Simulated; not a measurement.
Take BeS in the zinc blende structure (space group F-43m, No. 216; a = 4.8761 Å) as the base. Axes: x, y, z lie along the cube axes.

Now apply this change: biaxial strain −3.00 %, plane normal [001], relaxed out of plane (Cartesian); in-plane vectors clamped, the third vector and the atoms free.

The values are results of PBE (plane waves to 420 eV, PAW, spin-orbit coupling left out), not measurements.

**Question.** Give the band edges at the high-symmetry points of the new zone, measured from its valence-band maximum.

**Answer.** 
| point | valence edge (eV) | conduction edge (eV) |
|---|---|---|
| Γ | 0.00 | 5.53 |
| X | -2.91 | 2.82 |
| P | -3.53 | 5.98 |
| N | -0.91 | 5.21 |
| M | -2.53 | 3.25 |
| S | -1.97 | 4.71 |
| S₀ | -1.97 | 4.71 |
| R | -3.58 | 6.19 |
| G | -3.58 | 6.19 |

The gap is 2.82 eV, indirect, Γ → X.

Stability against distortions was not tested. k-point labels follow each cell's own Brillouin zone.

The program is a code for electronic structure.
